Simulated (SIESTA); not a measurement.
```
PtSe2
1.0
    1.85940    -3.22058     0.00000
    1.85940     3.22058     0.00000
    0.00000     0.00000     5.06476
Pt Se
1 2
Direct
  0.00000   0.00000   0.02962
  0.33333   0.66667   0.25500
  0.66667   0.33333   0.74500
```

Method of the run: GGA PBE, numerical atomic orbitals DZP, PseudoDojo PBE standard norm-conserving potentials (rewritten from UPF to PSML) in SIESTA.

The set-up and first iterations of a SIESTA log for PtSe2 (P3m1, 3 atoms in the cell):

```
reinit: Reading from file input.fdf

reinit: System Name: PtSe2
reinit: System Label: ptse2

coor:   Atomic-coordinates input format  =     Cartesian coordinates
coor:                                          (in units of alat)

siesta: Atomic coordinates (Bohr) and species
siesta:      0.00000   0.00000   0.28346  1        1
siesta:      3.51377   2.02868   2.44061  2        2
siesta:      3.51377  -2.02868   7.13040  2        3

siesta: System type = bulk

initatomlists: Number of atoms, orbitals, and projectors:      3    55    68

siesta: ******************** Simulation parameters ****************************
redata: Spin configuration                          = none
redata: Time-Reversal Symmetry                      = T
redata: Number of Atomic Species                    =        2
redata: Mesh Cutoff                                 =   300.0000 Ry
redata: Net charge of the system                    =     0.0000 |e|
   [... lines left out ...]
diag: Use parallel 2D distribution                  =   F
diag: Parallel block-size                           = 56
diag: Parallel distribution                         =     1 x     1
diag: Used triangular part                          = Lower
diag: Absolute tolerance                            =  0.100E-15
diag: Orthogonalization factor                      =  0.100E-05
diag: Memory factor                                 =  1.0000

superc: Internal auxiliary supercell:     5 x     5 x     3  =      75
superc: Number of atoms, orbitals, and projectors:    225   4125   5100

                        Begin FIRE opt. move =      0

superc: Internal auxiliary supercell:     5 x     5 x     3  =      75
superc: Number of atoms, orbitals, and projectors:    225   4125   5100

outcell: Unit cell vectors (Ang):
        1.859405   -3.220584    0.000000
        1.859405    3.220584    0.000000
        0.000000    0.000000    5.064760

outcell: Cell vector modules (Ang)   :    3.718810    3.718810    5.064760
outcell: Cell angles (23,13,12) (deg):     90.0000     90.0000    120.0000
outcell: Cell volume (Ang**3)        :     60.6593
new_DM -- step:     1
Initializing Density Matrix...

Attempting to read DM from file... Failed...
DM filled with atomic data:

InitMesh: MESH = 36 x 36 x 54 = 69984
InitMesh: Mesh cutoff (required, used) =   300.000   314.175 Ry

stepf: Fermi-Dirac step function
        iscf     Eharris(eV)        E_KS(eV)     FreeEng(eV)     dDmax    Ef(eV) dHmax(eV)
   scf:    1   -10088.107710   -10129.849267   -10129.849267  0.564237 -1.266217 26.327842
   scf:    2   -10152.558978   -10147.921840   -10147.923529  0.368300 -2.133466  2.190988
   scf:    3   -10148.099585   -10148.020984   -10148.022673  0.046567 -2.302093  1.581207
   scf:    4   -10148.130160   -10148.085960   -10148.087650  0.069610 -2.564670  0.398512
   scf:    5   -10148.088566   -10148.088104   -10148.089794  0.009301 -2.598108  0.057105
```

The run relaxes the atoms in a fixed cell with FIRE, for at most 40 steps, until the largest force is below 0.001 eV/Å.

Task: Will this run converge, and how will it end?

Result: The first SCF cycle converges, but the relaxation ended unconverged. It reached its limit of 40 steps with a largest force of 0.002 eV/Å, still above the tolerance of 0.001 eV/Å. The atoms are close to their relaxed places. The final forces sum to 0.004 eV/Å along z where they should cancel, an artefact of the real-space mesh that is larger than the tolerance. So what is left is largely mesh noise, and a finer mesh may help more than further steps. The log goes on:

```
   [... 3 lines left out ...]
   scf:    9   -10148.088412   -10148.088412   -10148.090102  0.000022 -2.598769  0.000309
   scf:   10   -10148.088412   -10148.088412   -10148.090102  0.000014 -2.598787  0.000205
   scf:   11   -10148.088413   -10148.088412   -10148.090102  0.000027 -2.598822  0.000036
   scf:   12   -10148.088412   -10148.088412   -10148.090102  0.000003 -2.598830  0.000011
SCF Convergence by DM+H criterion
max |DM_out - DM_in|         :     0.0000027342
max |H_out - H_in|      (eV) :     0.0000113046
SCF cycle converged after 12 iterations

Using DM_out to compute the final energy and forces

siesta: E_KS(eV) =           -10148.0884

siesta: E_KS - E_eggbox =    -10148.0884

siesta: Atomic forces (eV/Ang):
     1   -0.000000   -0.000236   -2.890644
     2    0.000000    0.000372    2.365264
     3    0.000000   -0.000137    0.525253
   Tot    0.000000    0.000000   -0.000127
   Max    2.890644
   Res    1.257254    sqrt( Sum f_i^2 / 3N )
   Max    2.890644    constrained

Stress tensor Voigt[x,y,z,yz,xz,xy] (kbar):     -124.56     -126.53      -96.03       -0.02       -0.00       -0.00
(Free)E + p*V (eV/cell)   -10143.7094
Target enthalpy (eV/cell)   -10148.0901
FIRE: No of elements:      9

                        Begin FIRE opt. move =     40

superc: Internal auxiliary supercell:     5 x     5 x     5  =     125
   [... lines left out ...]
outcell: Cell volume (Ang**3)        :     60.6593
        iscf     Eharris(eV)        E_KS(eV)     FreeEng(eV)     dDmax    Ef(eV) dHmax(eV)
siesta: FreeEng =    -10148.350566
siesta: Cell volume =         60.659314 Ang**3
siesta:          69.90226035         69.88576361  kBar
   [... lines left out ...]
              2.000   2.003   2.001   2.003   2.000   0.060   0.083   0.053

              0.083   0.060
   3 15.892   1.632   0.137   1.011   1.254   1.011   0.220   0.064   0.219
              2.000   2.003   2.001   2.003   2.000   0.059   0.083   0.053

              0.083   0.060

mulliken: Qtot =       50.000

Mulliken Atomic Populations:
Atom #   charge [q] valence [e]  Species
     1    -0.215245   18.215245  Pt
     2     0.107629   15.892371  Se
     3     0.107616   15.892384  Se
 Total     0.000000
```

The starting cell has typed, rounded lattice constants, without a prior relaxation at this level. Its lattice was rescaled by up to half a per cent. For this run, on top of that: one atom moved by 0.15 angstrom. Values carry the incompleteness of an atom-centred basis.

The run was DFT, GGA PBE, numerical atomic orbitals DZP, PseudoDojo PBE standard norm-conserving potentials (rewritten from UPF to PSML). Main settings of its input:

```
setting                                  value
---------------------  -----------------------
XC.functional                              GGA
XC.authors                                 PBE
potentials             PseudoDojo PBE standard
PAO.BasisSize                              DZP
PAO.EnergyShift                        0.01 Ry
MeshCutoff                              300 Ry
kgrid.MonkhorstPack                      4 4 2
OccupationFunction                          FD
ElectronicTemperature                   10 meV
MaxSCFIterations                           150
SCF.Mixer.Method                         Pulay
SCF.Mixer.Weight                           0.2
```
